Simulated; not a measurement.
Start from Bi2Te3 in the Bi2Te3 type structure (space group R-3m, No. 166; a = 4.387 Å, c = 30.286 Å (hexagonal axes)).

Perturbation: a free-standing slab of 1 layer (5 atoms, 5 a layer) is cut normal to the stacking axis, with 15 Å of vacuum and the in-plane cell relaxed.

Levels (PAW): PBE-D3(BJ) (420 eV, no spin-orbit coupling); r2SCAN (500 eV, no spin-orbit coupling); HSE06 (420 eV, scalar-relativistic without spin-orbit coupling); PBE+SOC (420 eV, noncollinear with spin-orbit coupling).

At the geometry relaxed with PBE-D3(BJ), these levels gave the following band gaps, in shuffled order: (a) 0.25 eV, (b) 1.06 eV, (c) 1.36 eV, (d) 1.52 eV.

Match each gap to its level.

(a) PBE+SOC; (b) PBE-D3(BJ); (c) r2SCAN; (d) HSE06.

Single points use the geometry relaxed with PBE-D3(BJ). HSE06 was sampled on its mesh, a few special points and the semilocal edge points, so its gap is an upper bound. The spin-orbit shifts are approximate. With Bi and Te present, leaving out spin-orbit coupling can change the band edges. No phonon test of stability was made. The zero or small gap of Bi2Te3 can change with the level of theory.
